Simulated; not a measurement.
Consider HgSe in the zinc blende structure (space group F-43m, No. 216).

```
CELL_PARAMETERS angstrom
      0.00000     3.06639     3.06639
      3.06639     0.00000     3.06639
      3.06639     3.06639     0.00000
ATOMIC_POSITIONS crystal
  Hg 0.00000 0.00000 0.00000
  Se 0.25000 0.25000 0.25000
```

Cartesian axes are those of the cell as printed.

All numbers come from PBEsol, no SOC.

Base values:

The shortest interatomic distance comes out as 2.656 Å and the band gap comes out as zero. The pressure is 0.0 GPa.

Now apply this change: uniaxial strain ε_zz = +2.00 %, all other strain components held at zero; the atoms relax in the strained cell.

How does this affect the energy relative to the base?

The energy goes up by 2.1 meV/atom.

Estimate the effect on the shortest interatomic distance.

The shortest interatomic distance increases by 0.0178 Å (2.656 Å → 2.673 Å).

Predict the new band gap.

The band gap is still zero.

What does the calculation give for the pressure after the change?

The pressure (mean of the normal stresses, compression positive) goes from zero to -1.0 GPa.

A case with no gap was solved on a k-mesh chosen for an insulator, which is coarse for it. With Hg present, leaving out spin-orbit coupling can change the band edges. No phonon test of stability was made. All final runs are without spin polarisation. Zinc blende HgSe is known as a semimetal with inverted bands, so the zero gap of the unstrained crystal is a property of the material.
